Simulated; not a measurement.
Start from NbH2 in the CdI2 type structure (space group P-3m1, No. 164; a = 3.006 Å, c = 3.299 Å; relaxed with 0.1 eV smearing). Axes: x lies along a and z along c of the hexagonal cell.

All numbers come from PBE-D3(BJ), no spin-orbit coupling.

Modification: tensor shear ε_xy = +2.31 % (engineering shear γ = 0.0462); the atoms relax in the strained cell.

Question: Predict the stress tensor and what it implies for the stiffness.

Answer: Stress of the strained cell less that of the base (GPa, compression positive):
```
    0.0    -0.5    -0.3
   -0.5    -0.2     0.0
   -0.3     0.0     0.2
```

With tension positive, σ/γ with γ = 2ε = 0.0462 gives secant stiffness values (nonlinear terms included at this strain): C66 ≈ 11 GPa.

Relaxations keep the symmetry of their start, so a distortion to a lower symmetry or another phase is not found. NbH2 in this structure type is a model phase that may not exist.
